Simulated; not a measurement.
Band-edge transport in semiconductors and insulators: TiPbO3 (Pm-3m) under several functionals (unnamed code without spin-orbit coupling). The PBE cell:

```cif
data_O3PbTi
_chemical_formula_sum 'Ti1 Pb1 O3'
_space_group_name_H-M_alt 'Pm-3m'
_space_group_IT_number 221
_space_group_name_Hall '-P 4 2 3'
_cell_length_a 3.96652
_cell_length_b 3.96652
_cell_length_c 3.96652
_cell_angle_alpha 90.000
_cell_angle_beta 90.000
_cell_angle_gamma 90.000
loop_
_atom_site_label
_atom_site_type_symbol
_atom_site_symmetry_multiplicity
_atom_site_Wyckoff_symbol
_atom_site_fract_x
_atom_site_fract_y
_atom_site_fract_z
_atom_site_occupancy
Ti1 Ti 1 b 0.50000 0.50000 0.50000 1
Pb1 Pb 1 a 0.00000 0.00000 0.00000 1
O1 O 3 c 0.00000 0.50000 0.50000 1
```

| Functional | cell relaxed with | volume (Å³/atom) | band gap | electron conductivity mass | hole conductivity mass | Seebeck coefficient, n-type 1e19 cm⁻³ |
|---|---|---|---|---|---|---|
| PBE | PBE | 12.48 | 1.65 eV | 0.74 mₑ | 0.49 mₑ | -485 μV/K |
| PBEsol | PBEsol | 12.04 | 1.57 eV | 0.69 mₑ | 0.45 mₑ | -481 μV/K |

For the band gap, PBE gives 1.65 eV and PBEsol 1.57 eV: PBE lies 5 % above.

Masses are for dilute carriers at 300 K, harmonic means over directions unless an axis is named. Seebeck coefficients are for the stated density at 300 K, with one relaxation time for all states and whether or not that doping can be reached. Spin-orbit coupling is left out; without it the gap and masses of crystals with these elements can be far off.

TiPbO3 (Pm-3m) is not the form stable at room temperature and pressure; it is a metastable, high-pressure, high- or low-temperature or hypothetical form.
